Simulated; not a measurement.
RbCl (Fm-3m), the program with PBEsol, rigid bands: N_v = 7.42e20 cm⁻³ at 300 K and a hole conductivity mass of 3.32 mₑ.

Question: For 1e16 holes per cm³ at 300 K, place the Fermi level, estimate the Seebeck coefficient of a parabolic band with constant τ, and give mobility and conductivity for τ = 50 fs.

Answer: The level lies k_BT ln(N_v/p) = 0.290 eV above the valence-band maximum. S ≈ +(k_B/e)[ln(N_v/p) + 5/2] = 1182 μV/K, against 1191 μV/K from the full bands (mean over directions). μ = eτ/m = 26.5 cm²/(V·s) and σ = peμ = 0.0424 S/cm. τ is assumed, not computed.

Band transport and this doping are assumed; polarons and phonon drag are left out. Spin-orbit coupling is left out; where it splits the top of the valence band, N_v and the p-type Seebeck coefficient come out somewhat high without it.
